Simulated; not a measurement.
Start of a relaxation of (AlSb)2/(CdS)12 zinc blende (110) superlattice on AlSb (CdS held in this type, which need not be the stable form) (the substrate's cell is 0.1 % off cubic on its mesh, so the two in-plane strains differ):

```
CELL_PARAMETERS angstrom
      4.40354     0.00000     0.00000
      0.00000     6.21988     0.00000
      0.00000     0.00000    28.73401
ATOMIC_POSITIONS crystal
  Al 0.00000 0.00000 0.00000
  Sb 0.50000 0.25000 0.00000
  Al 0.50000 0.50000 0.07663
  Sb 0.00000 0.75000 0.07663
  Cd 0.00000 0.00000 0.15022
  S  0.50000 0.25000 0.15022
  Cd 0.50000 0.50000 0.22078
  S  0.00000 0.75000 0.22078
  Cd 0.00000 0.00000 0.29134
  S  0.50000 0.25000 0.29134
  Cd 0.50000 0.50000 0.36191
  S  0.00000 0.75000 0.36191
  Cd 0.00000 0.00000 0.43247
  S  0.50000 0.25000 0.43247
  Cd 0.50000 0.50000 0.50303
  S  0.00000 0.75000 0.50303
  Cd 0.00000 0.00000 0.57359
  S  0.50000 0.25000 0.57359
  Cd 0.50000 0.50000 0.64416
  S  0.00000 0.75000 0.64416
  Cd 0.00000 0.00000 0.71472
  S  0.50000 0.25000 0.71472
  Cd 0.50000 0.50000 0.78528
  S  0.00000 0.75000 0.78528
  Cd 0.00000 0.00000 0.85584
  S  0.50000 0.25000 0.85584
  Cd 0.50000 0.50000 0.92641
  S  0.00000 0.75000 0.92641
```

The numbers are results of PBE (plane waves to 420 eV, PAW), not measurements. Scalar-relativistic, without spin–orbit coupling. Its k-point mesh 6×4×1, Fermi–Dirac width 0.01 eV.

Held fixed: cell quantities a, b, angles; free forces relaxed under 0.02 eV/Å.

Question: What does it relax into, and how much energy is released?

Answer: The energy falls by 0.852 eV, and the end has space group Pmn2_1, which the start had and the run cannot lower.

```
CELL_PARAMETERS angstrom
      4.40354     0.00000     0.00000
      0.00000     6.21988     0.00000
      0.00000     0.00000    28.46053
ATOMIC_POSITIONS crystal
  Al 0.00000 0.93820 0.99647
  Sb 0.50000 0.19021 0.00303
  Al 0.50000 0.43820 0.08016
  Sb 0.00000 0.69021 0.07359
  Cd 0.00000 0.99660 0.14619
  S  0.50000 0.24821 0.14980
  Cd 0.50000 0.52472 0.22089
  S  0.00000 0.75502 0.22120
  Cd 0.00000 0.02093 0.29172
  S  0.50000 0.25566 0.29043
  Cd 0.50000 0.51929 0.36162
  S  0.00000 0.75488 0.36183
  Cd 0.00000 0.01923 0.43269
  S  0.50000 0.25437 0.43211
  Cd 0.50000 0.51874 0.50289
  S  0.00000 0.75395 0.50311
  Cd 0.00000 0.01874 0.57374
  S  0.50000 0.25395 0.57352
  Cd 0.50000 0.51923 0.64393
  S  0.00000 0.75437 0.64452
  Cd 0.00000 0.01929 0.71500
  S  0.50000 0.25488 0.71480
  Cd 0.50000 0.52093 0.78491
  S  0.00000 0.75566 0.78619
  Cd 0.00000 0.02472 0.85573
  S  0.50000 0.25502 0.85542
  Cd 0.50000 0.49660 0.93044
  S  0.00000 0.74821 0.92683
```
